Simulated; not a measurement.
Band offsets of GaAs less GaP at a (001) junction, both in the zinc blende type on the lattice of GaAs, plain interfaces, from a 5/5 superlattice relaxed at PBE. Every level ran on that geometry; hybrids on coarser meshes.

Methods: PBE (plane waves to 420 eV, PAW); r2SCAN (plane waves to 500 eV, PAW); HSE06 (plane waves to 420 eV, PAW); HSE06 with spin-orbit coupling (plane waves to 420 eV, PAW). Geometries and values that name no level are of the first. Values not marked SOC have no spin–orbit coupling; PBE gaps are too small against experiment. Its k-point mesh 8×8×1, Fermi–Dirac width 0.01 eV. HSE06 ran on meshes of its own (bulk cells 5×5×4 without and 4×4×3 with spin–orbit coupling, superlattice 4×4×1), so the two HSE06 rows differ in mesh as well as in coupling; its edges and gaps are taken over the mesh and over extra points off it, mostly where PBE has its edges.

```tsv
level	valence offset (eV)	conduction offset (eV)	alignment
PBE	+0.11	-0.63	–
r2SCAN	+0.10	-0.47	–
HSE06 edges, PBE line-up	?	?	–
HSE06	?	?	–
HSE06+SOC	?	?	–
```

Q: Some entries are withheld; supply them.

A: 
- HSE06 edges, PBE line-up, valence offset (eV): +0.13
- HSE06 edges, PBE line-up, conduction offset (eV): -0.55
- HSE06, valence offset (eV): +0.17
- HSE06, conduction offset (eV): -0.50
- HSE06+SOC, valence offset (eV): +0.28
- HSE06+SOC, conduction offset (eV): -0.59

Against the last row, PBE's valence offset differs by -0.17 eV (PBE less that row). The change in conduction offset from HSE06 to HSE06+SOC shouldn't be read as an effect of spin–orbit coupling, which hardly moves these conduction edges: the bulk mesh is coarser in the last row.
